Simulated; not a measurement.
## A computed series for ZnO: response to strain

Consider ZnO in the wurtzite structure (space group P6_3mc, No. 186; a = 3.230 Å, c = 5.214 Å). Axes: x lies along a and z along c of the hexagonal cell.

Strains are applied to the cell and any free atomic positions relax.

Computed with PBEsol (PAW, no spin-orbit coupling).

Notes on the quantities. energy relative to the base: free energy F.

```tsv
variant	band gap	shortest interatomic distance	energy relative to the base	electron mass
base	0.70 eV	1.969 Å	0 meV/atom	0.13 mₑ (at Γ)
uniaxial strain ε_xx = +0.60 %	(withheld)	(withheld)	+0.3 meV/atom	0.13 mₑ (at Γ)
uniaxial strain ε_xx = +1.20 %	0.68 eV	1.977 Å	+1.1 meV/atom	0.13 mₑ (at Γ)
uniaxial strain ε_xx = +1.80 %	0.67 eV	1.981 Å	+2.4 meV/atom	0.13 mₑ along x, 0.13 mₑ along y, 0.13 mₑ along z (at Γ)
uniaxial strain ε_xx = +2.40 %	0.66 eV	1.985 Å	+4.2 meV/atom	0.13 mₑ along x, 0.12 mₑ along y, 0.13 mₑ along z (at Γ)
uniaxial strain ε_xx = +3.00 %	0.65 eV	1.989 Å	+6.6 meV/atom	0.13 mₑ along x, 0.12 mₑ along y, 0.13 mₑ along z (at Γ)
```

Task: Complete the table.

Result: 
- uniaxial strain ε_xx = +0.60 %, band gap: 0.69 eV
- uniaxial strain ε_xx = +0.60 %, shortest interatomic distance: 1.973 Å

Effective masses come from finite differences of ±0.01 Å⁻¹. Stability against distortions was not tested.
